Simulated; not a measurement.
A structure of WTe2 on WTe2 on WTe2 (WTe2 trigonal-prismatic (1H), a metastable form; facing Te atop Te, which symmetry holds and which is mostly a maximum against sliding) off equilibrium:

```
CELL_PARAMETERS angstrom
      3.51016     0.00000     0.00000
     -1.75508     3.03989     0.00000
      0.00000     0.00000    35.06000
ATOMIC_POSITIONS crystal
  Te 0.66667 0.33333 0.25670
  W  0.33333 0.66667 0.30833
  Te 0.66667 0.33333 0.35995
  Te 0.66667 0.33333 0.44837
  W  0.33333 0.66667 0.50000
  Te 0.66667 0.33333 0.55163
  Te 0.66667 0.33333 0.64005
  W  0.33333 0.66667 0.69167
  Te 0.66667 0.33333 0.74330
```

The numbers are results of PBE+D3(BJ) (plane waves to 420 eV, PAW), not measurements. Spin–orbit coupling is left out. Its k-point mesh 9×9×1, Fermi–Dirac width 0.01 eV. A dipole correction is on.

Problem. What forces act on the atoms (eV/Å, in the order given)?

Solution. 
| atom | Fx | Fy | Fz |
|---|---|---|---|
| Te1 | 0.000 | 0.000 | -0.213 |
| W2 | 0.000 | 0.000 | -0.239 |
| Te3 | 0.000 | 0.000 | -1.286 |
| Te4 | 0.000 | 0.000 | 1.291 |
| W5 | 0.000 | 0.000 | 0.000 |
| Te6 | 0.000 | 0.000 | -1.291 |
| Te7 | 0.000 | 0.000 | 1.286 |
| W8 | 0.000 | 0.000 | 0.239 |
| Te9 | 0.000 | 0.000 | 0.213 |
